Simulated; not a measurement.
Terminations of the (110) face of rutile TiO2 against the chemical potential of O. Δμ(O) runs from -4.52 eV (Ti-rich) to 0 (O-rich), a span set by the bulk's formation energy; reservoirs: ½ O2(g), hcp Ti. Lower oxides such as Ti2O3, left out here, replace TiO2 before the Ti-rich end is reached. Values are surface energies in J/m², without vibrational terms. Labels give the top and bottom planes; other terminations than these are not in the comparison. The slabs are relaxed 1×1 cells of only 4, 3 and 5 Ti layers (in column order). Surface energies of this face swing between even and odd numbers of layers, so the near tie at the Ti-rich end doesn't settle which termination is lower there.

Level of theory: PBE (plane waves to 420 eV, PAW).

```tsv
Δμ(O) (eV)	O / O (stoichiometric)	O / O (excess 2 O)	2 O + 2 Ti / 2 O + 2 Ti (excess 1 Ti)
-4.52	0.33	6.18	0.36
-3.62	0.33	5.44	1.11
-2.71	0.33	4.69	1.85
-1.81	0.33	3.95	2.60
-0.90	0.33	3.20	3.34
0.00	0.33	2.46	4.09
```
